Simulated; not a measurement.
Output of an unnamed-code run (abridged):

```
WARN dft: RAYON_NUM_THREADS=1 ignored (pool sized by the plan → 1); use --threads N
Pseudopotentials: kind: paw
Pseudopotential: Ca, paw, valence charge 10
Pseudopotential: Pd, paw, valence charge 18
Pseudopotential: F, paw, valence charge 7
Crystal: 8 atoms, lattice volume = 112.979 Å³
Basis set: ecut = 420.4159175005146 eV, 2225 PW (Γ), exchange–correlation on 80×80×80 points (8 copies of the dense FFT grid, shifted against one another)
Bands: 43, of which v1, the nominal top of the filled ones, is band 35 counted from 1 (34 counted from 0)
Symmetry: 3 space group operations
Space group: R3 (ITA 146), of the structure as read, at distance tolerance 4.8e-5 Å
k-points: 40 of 216 (time reversal used)
PAW frozen core: Ca, regenerated for the run's functional, and the local potential with it
PAW frozen core: Pd, regenerated for the run's functional, and the local potential with it
PAW frozen core: F, regenerated for the run's functional, and the local potential with it
Initial density: superposition of atomic densities (neutral atoms: chi_scale 0, normalization atom), corrected by the library's trained network
Initial wavefunctions: pseudopotential atomic-orbital guess
Eigensolver: davidson
Functional: x = pbesol(κ = 0.804, μ = 0.12345679012345678), c = pbesol(β = 0.046)
SCF iter   1: F=—  HF=-13504.776697 eV  |F-HF|=—  |Δ(HF+E_count)|=         —  Δρ=1.37e-2  dr2=1.32e-1  ethr=1.77e-3  ⟨swp⟩=5.0  Hψ=6143  notcnv=0  defer=240
all-band conjugate gradients solve this SCF's bands
preconditioner: auto → Resta (q_TF=auto, 2.519 Å⁻¹)
SCF iter   2: F=—  HF=-13504.744165 eV  |F-HF|=—  |Δ(HF+E_count)|=   3.25e-2  Δρ=4.36e-3  dr2=1.67e-2  ethr=1.88e-4  ⟨swp⟩=2.0  Hψ=2869  notcnv=0  defer=240
SCF iter   3: F=—  HF=-13504.741559 eV  |F-HF|=—  |Δ(HF+E_count)|=   2.61e-3  Δρ=1.26e-3  dr2=1.47e-3  ethr=2.39e-5  ⟨swp⟩=2.8  Hψ=2678  notcnv=0  defer=240
SCF iter   4: F=—  HF=-13504.741501 eV  |F-HF|=—  |Δ(HF+E_count)|=   5.84e-5  Δρ=5.53e-4  dr2=2.32e-4  ethr=2.11e-6  ⟨swp⟩=2.7  Hψ=2664  notcnv=0  defer=240
SCF iter   5: F=—  HF=-13504.741563 eV  |F-HF|=—  |Δ(HF+E_count)|=   6.24e-5  Δρ=1.19e-4  dr2=1.47e-5  ethr=3.32e-7  ⟨swp⟩=2.0  Hψ=2989  notcnv=0  defer=234
SCF iter   6: F=—  HF=-13504.741577 eV  |F-HF|=—  |Δ(HF+E_count)|=   1.42e-5  Δρ=1.02e-4  dr2=8.26e-6  ethr=2.11e-8  ⟨swp⟩=2.0  Hψ=2806  notcnv=0  defer=165
SCF iter   7: F=—  HF=-13504.741577 eV  |F-HF|=—  |Δ(HF+E_count)|=   3.22e-7  Δρ=1.49e-5  dr2=3.03e-7  ethr=1.18e-8  ⟨swp⟩=2.2  Hψ=2570  notcnv=0  defer=168
SCF iter   8: F=-13504.741578 eV  HF=-13504.741578 eV  |F-HF|=2.09e-8  |Δ(HF+E_count)|=   4.04e-7  Δρ=3.62e-6  dr2=1.49e-8  ethr=1.43e-10  ⟨swp⟩=13.0  Hψ=9140  notcnv=0
SCF 1 converged in 8 iterations: F = -13504.741578 eV  dr2 = 1.49e-8
SCF converged after 8 iterations
Free energy (F): -13504.741578 eV
Harris-Foulkes:  -13504.741578 eV  (|F-HF|=2.09e-8)
Internal energy: -13504.741578 eV  (E = F + TS)
E sigma→0 (E₀):  -13504.741578 eV
Fermi energy:    2.753192 eV
--- Per-component energies (eV) ---
  E_band       = -832.860829
  E_kinetic    = 2012.878202
  E_local      = -7865.528011  (includes V_loc(G=0)·N_el)
  E_nonlocal   = 724.892101
  E_hartree    = 3029.478567
  E_xc         = -770.618511
  E_vxc        = -983.623151  (∫ρ·V_xc dr)
  E_paw        = -5678.043006  (= ΣΔE_a)
  E_vpaw       = -780.445844  (= ΣTr[D̂ρ^β])
  E_aug_tail   = 0.012256  (compensation charges beyond the density's cutoff)
  E_ewald      = -4958.489151
  E_core_change = 0.675974  (= ΣΔE_core)
  E_smearing   = -0.000000  (= −TS)
  E_closure    = -0.000000  (closes the sum)
  Σ components = -13504.741578   (vs F -13504.741578, Δ=0.00e0)
--- Forces (eV/Å), atoms counted from 1 ---
  atom   1  Ca    -0.00000000    -0.00000000    -0.30773831
  atom   2  Pd    -0.00000000    -0.00000000     0.22866555
  atom   3  F     -0.17913192    -0.07258898    -0.06004017
  atom   4  F      0.10317673     0.12054316     0.08640588
  atom   5  F      0.15242986    -0.11883830    -0.06004017
  atom   6  F     -0.15598180     0.02908209     0.08640588
  atom   7  F      0.02670205     0.19142728    -0.06004017
  atom   8  F      0.05280507    -0.14962525     0.08640588
  max |Σ_I F_I| component: 2.44e-5 eV/Å
--- Stress (GPa, compression-positive) ---
       -1.170168      -0.000000      -0.000000
        0.000000      -1.170168       0.000000
       -0.000000       0.000000      -1.447281
  P = ⅓ Tr σ = -1.2625 GPa (-12.625 kbar)
  The stress holds the Pulay correction. Without it, at fixed plane waves, as pw.x and ABINIT print it: P = -1.9696 GPa
--- Band table (eV; the first three rows and the last of 40) ---
  k-point 0: bands = ["-82.5398", "-48.2436", "-48.1932", "-48.1932", "-34.3183", "-18.7464", "-18.3616", "-18.3616", "-18.3525", "-18.2088", "-18.2088", "-15.2204", "-15.2204", "-15.1833", "-3.0748", "-3.0748", "-2.0478", "-1.7994", "-1.7832", [...]
  k-point 1: bands = ["-82.5398", "-48.2436", "-48.1932", "-48.1932", "-34.3182", "-18.7569", "-18.4234", "-18.4060", "-18.2789", "-18.1930", "-18.1703", "-15.2271", "-15.2236", "-15.1907", "-3.0459", "-3.0376", "-1.9759", "-1.8240", "-1.7569", [...]
  k-point 2: bands = ["-82.5398", "-48.2436", "-48.1933", "-48.1933", "-34.3180", "-18.7742", "-18.4690", "-18.4664", "-18.2170", "-18.1649", "-18.1150", "-15.2410", "-15.2300", "-15.2052", "-2.9950", "-2.9611", "-1.9018", "-1.7886", "-1.6374", [...]
  k-point 39: bands = ["-82.5398", "-48.2436", "-48.1932", "-48.1932", "-34.3182", "-18.8264", "-18.4565", "-18.4565", "-18.2478", "-18.0969", "-18.0969", "-15.2449", "-15.2449", "-15.2206", "-2.9347", "-2.9347", "-1.8616", "-1.6026", "-1.6026", [...]
```

The structure:

```xyz
8
Lattice="2.5782 1.4885 4.9065 -2.5782 1.4885 4.9065 0.0000 -2.9771 4.9065" Properties=species:S:1:pos:R:3 pbc="T T T"
Ca     0.0000     0.0000     7.4097
Pd     0.0000     0.0000     0.0000
F      0.8268    -1.6600     6.0351
F     -0.8268     1.6600     8.6843
F      1.0242     1.5460     6.0351
F     -1.0242    -1.5460     8.6843
F     -1.8510     0.1140     6.0351
F      1.8510    -0.1140     8.6843
```

What input produced this log?

Other spellings and defaults could give the same log, and not every line can be read from it. The input that was run (DFT, PBEsol, plane waves, default PAW files made with PBE):

Unnamed-code input:
```yaml
crystal:
  lattice:
    - [2.578217, 1.488534, 4.906468]
    - [-2.578217, 1.488534, 4.906468]
    - [0.000000, -2.977068, 4.906468]
  atoms:
    - { symbol: Ca, position: [0.503397, 0.503397, 0.503397] }
    - { symbol: Pd, position: [0.000000, 0.000000, 0.000000] }
    - { symbol: F, position: [0.384490, 0.063807, 0.781740] }
    - { symbol: F, position: [0.615510, 0.936193, 0.218260] }
    - { symbol: F, position: [0.781740, 0.384490, 0.063807] }
    - { symbol: F, position: [0.218260, 0.615510, 0.936193] }
    - { symbol: F, position: [0.063807, 0.781740, 0.384490] }
    - { symbol: F, position: [0.936193, 0.218260, 0.615510] }
basis:
  ecutwfc: 30.9 Ry
kpoints:
  mp_grid: { grid: [6, 6, 6] }
hamiltonian:
  xc: pbesol
  pseudopotentials: { kind: paw }
scf:
  occupations: { method: fixed }
output:
  forces: true
  eigenvalues: true
  stress: true
```

The starting cell comes from a database of computed structures (which also holds hypothetical and non-ambient phases and stackings), without a prior relaxation at this level. Its lattice was rescaled by up to half a per cent. One atom was moved a little off its site on purpose. The unnamed code's pressure includes its estimate of the finite-basis (Pulay) stress. Without the estimate this run gives -1.97 GPa.

The unnamed code is a first-principles code.
